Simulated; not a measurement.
Faces of fcc Ag, relaxed in 1x1 cells (a = 4.148 Å):

These are PBE (plane waves to 420 eV, PAW) values and carry that method's errors.

| face | γ (J/m²) |
|---|---|
| (100) | 0.82 |
| (110) | 0.89 |
| (111) | 0.72 |
| (210) | 0.92 |
| (211) | 0.85 |
| (221) | 0.83 |
| (311) | 0.88 |
| (320) | 0.92 |
| (321) | 0.89 |
| (322) | 0.83 |
| (331) | 0.86 |

Problem. In the Wulff construction from these faces alone, which two make up nearly all of the equilibrium crystal's surface, and with roughly what shares of the area?

Solution. (111) about 75 %, (100) about 24 %. (322) is clearly cut off by its neighbours. The other faces all lie within about 0.01 J/m² of the energy at which they would just appear, so these rounded values can't settle whether they show as slivers at the edges and corners or not at all. The area-weighted mean is 0.74 J/m².
